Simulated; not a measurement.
GaP in the zinc blende type, held in plane at the (110) lattices named and relaxed along the normal at PBE; tensile side. Left out are strains over 5 %, unequal in-plane strains and gaps under 0.1 eV.

Levels used, each named beside its values: PBE (plane waves to 420 eV, PAW); HSE06 (plane waves to 420 eV, PAW). Geometries and values that name no level are of the first. Scalar-relativistic, without spin–orbit coupling; PBE gaps are too small against experiment. HSE06 ran on meshes of its own (5×4×5); its edges and gaps are taken over the mesh and over extra points off it, mostly where PBE has its edges.

```tsv
in-plane lattice of	in-plane strain (%)	HSE06 gap (eV)
AlP	0.04000	2.33
Si +1 %	0.3700	2.31
Si +2 %	1.360	withheld
Si +3 %	2.350	2.02
BeTe	2.870	1.89
AlAs	4.050	1.63
```

Task: Fit y = a + b x to the rows shown by least squares, with x the second column and y the third, and predict the withheld row.

Result: The fit gives a = 2.369 and b = -0.172, with a root-mean-square miss of 0.035 on the rows shown. At x = 1.360 it predicts 2.14; the run gives 2.24, a miss of -0.10.
